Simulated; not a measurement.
Consider this model of amorphous carbon (C₁₀₀).

```xyz
100
Lattice="10.1158 0.0196 0.0446 0.0197 10.0887 0.0171 0.0445 0.0170 9.3271" Properties=species:S:1:pos:R:3 pbc="T T T"
C      6.5906     2.7533     0.2419
C      6.7051     4.2201     4.6291
C      5.4884     3.3582     4.7163
C      2.1745     4.1564     7.8082
C      6.5869     9.1456     8.6364
C      4.0986     3.3676     4.7866
C      8.7537     0.9695     7.0741
C      5.3472     5.9507     7.8903
C      9.3295     4.8416     1.7694
C      8.3021     7.0691     8.1226
C      5.4887     3.4439     0.8254
C      0.8946     5.5576     5.1329
C      5.4536     4.9280     1.0084
C      3.7243     2.1890     5.6531
C      2.6425     2.2539     6.3851
C      3.5500     9.1482     6.5612
C      7.5175     7.9997     8.7972
C      8.2882     7.3653     5.4238
C      7.7992     0.9030     5.9940
C      5.5358     9.0426     0.4266
C      0.1483     4.7867     2.7247
C      9.7534     0.4429     9.2288
C      8.7733     3.6725     1.2402
C      7.0897     0.3405     8.7127
C      9.9735     1.5383     6.5364
C      5.1304     6.3352     6.6481
C      8.5274     0.5096     8.3306
C      7.3475     7.7818     0.8390
C      6.0465     9.3428     5.1723
C     10.0736     9.2939     5.5067
C      0.9755     7.0140     4.8212
C      2.1613     2.9318     0.5935
C      1.2642     7.0328     3.4556
C      4.3200     8.1515     3.9725
C      6.2594     8.4726     1.4678
C      2.0065     5.6082     0.2151
C      8.1024     7.0128     1.7070
C      6.7418     5.5768     4.2451
C      4.5051     6.7815     4.2466
C      3.3236     9.8904     9.0146
C      1.0863     5.8895     2.6247
C      9.3305     4.9521     7.9933
C      0.8967     9.7246     9.1240
C      1.2976     8.3456     9.3011
C      5.9127     2.0718     5.1908
C      3.0419     8.8452     4.2650
C      3.1734     2.4698     1.5547
C      1.7378     3.0219     6.9791
C      3.0091     5.5790     5.9520
C      8.8374     5.9984     1.0299
C      6.2957     1.3624     0.0773
C      9.1735     3.9153     4.8430
C      0.0318     1.6877     0.1254
C      4.8354     1.2366     5.6915
C      2.6878     1.7114     2.7172
C      4.4420    10.0151     0.4001
C      7.8069     3.4006     5.0564
C      1.4539     8.2119     2.5835
C      0.9097     2.6558     3.7815
C      6.5410     8.3143     2.8894
C      9.3717     2.9019     9.3360
C      7.9095     3.1098     0.4584
C      2.1226     9.2749     3.1522
C      7.7168     6.7041     4.3372
C      4.8321     9.9546     5.9670
C      0.9841     1.2342     4.2481
C      7.3046     2.0839     5.3890
C      2.2259     4.9146     4.9199
C      0.3283     0.6909     5.3720
C      5.0448     1.1825     0.7417
C      7.6302     7.4293     3.0400
C      5.4901     5.9753     3.4692
C      8.5093     6.7341     6.7159
C      1.5162     6.2941     1.3131
C      5.5677     5.5996     9.0887
C      2.5544     5.4226     7.3007
C      2.0127     0.4777     9.2100
C      2.2332     7.8112     8.3339
C      1.9351     0.6494     3.2141
C      4.1999     6.2880     5.6412
C      1.0386     8.3828     5.5189
C      2.5433     8.8176     5.5447
C      7.4809     9.6874     5.4993
C     10.0921     3.6446     3.7236
C      3.1682     8.8728     7.8861
C      2.8898     3.9476     4.1660
C      8.6259     8.8352     5.3774
C      5.3506     5.5302     2.2248
C      2.2484     2.9795     3.3114
C      4.5440     2.4567     1.1703
C      2.0961     4.2009     9.2311
C      8.8440     5.9812     8.9355
C      1.4641     1.7739     0.1664
C      5.6866     8.7379     3.9699
C      9.1479     5.5189     6.7024
C      1.2726     7.7202     1.2203
C      2.3840     6.3854     8.3563
C      0.3260     2.7195     7.0548
C      9.6955     3.6147     8.1205
C      9.7525     4.9380     5.5421
```

Method: PBE-D3(BJ), scalar-relativistic without spin-orbit coupling (plane waves to 420 eV, PAW). In the spin-polarised cell the level spacing at the Fermi energy can part levels of unlike spin.

It comes from a melt-quench run on a machine-learned potential (CHGNet), relaxed afterwards by DFT. The hot cell started wider than the set density and was brought back towards it in steps. It is the lowest in DFT energy of 2 quenches. It is a model cell: composition and starting density were chosen by hand, and all elements were melted together. The geometry includes D3(BJ) dispersion. Its density started from a set value of 2.12 and ended at 2.10 g/cm³. The quench (nominally 820 K/ps over its main leg) was far faster than any real one, so the model tends to hold more defects than a real film. Values belong to this one cell and scatter from quench to quench. Volume and shape were free in the relaxation. On a 2×2×2 Γ-centred mesh force components of up to 0.21 eV/Å stay, since the relaxation ran on one k-point at (1/4, 1/4, 1/4).

Bonds are counted up to C-C 1.74 Å.

Problem. Give the coordination numbers, mean bond lengths and angles.

Solution. 
| Property | Result |
|---|---|
| Mean coordination of C | 2.96 (5 with 2, 94 with 3, 1 with 4) |
| Mean C-C bond | 1.442 Å (spread 0.056 Å, 148 counted) |
| Bond angle at C | mean 119.6°, spread 13.3° |

Problem. Which atoms depart from the most common coordination of their element?

Solution. C8 has 2 (C75 1.27 Å, C26 1.32 Å); C15 has 2 (C14 1.31 Å, C48 1.33 Å); C26 has 2 (C8 1.32 Å, C80 1.37 Å); C61 has 4 (C53 1.44 Å, C99 1.45 Å, C62 1.50 Å, C23 1.56 Å); C75 has 2 (C8 1.27 Å, C13 1.41 Å); C88 has 2 (C72 1.33 Å, C13 1.36 Å).
